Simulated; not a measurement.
diamond-type Sn, (110) cell, strained to HgSe (held in plane at the lattice of HgSe): strain about -6 % along both in-plane axes, about +5 % along the normal after relaxing.

```
CELL_PARAMETERS angstrom
      4.42790     0.00000     0.00000
      0.00000     6.25722     0.00000
      0.00000     0.00000     4.96663
ATOMIC_POSITIONS crystal
  Sn 0.00000 0.98741 0.00000
  Sn 0.50000 0.26259 0.00000
  Sn 0.50000 0.48741 0.50000
  Sn 0.00000 0.76259 0.50000
```

Values marked by level come from PBE (plane waves to 420 eV, PAW); r2SCAN (plane waves to 500 eV, PAW); HSE06 (plane waves to 420 eV, PAW). Geometries and values that name no level are of the first. Spin–orbit coupling is left out. Its k-point mesh 7×5×6, Fermi–Dirac width 0.01 eV. HSE06 ran on meshes of its own (5×3×4); its edges and gaps are taken over the mesh and over extra points off it, mostly where PBE has its edges.

All levels ran on one geometry.

| level | mesh | gap (eV) | valence edge over the mean potential (eV) | conduction edge (eV) |
|---|---|---|---|---|
| PBE | 7×5×6 | closed, bands overlapping by 1.1 | – | – |
| r2SCAN | 7×5×6 | closed, bands overlapping by 0.9 | – | – |
| HSE06 | 5×3×4 | [?] | – | – |

What belongs in the gaps?


- HSE06, gap (eV): closed, bands overlapping by 0.8
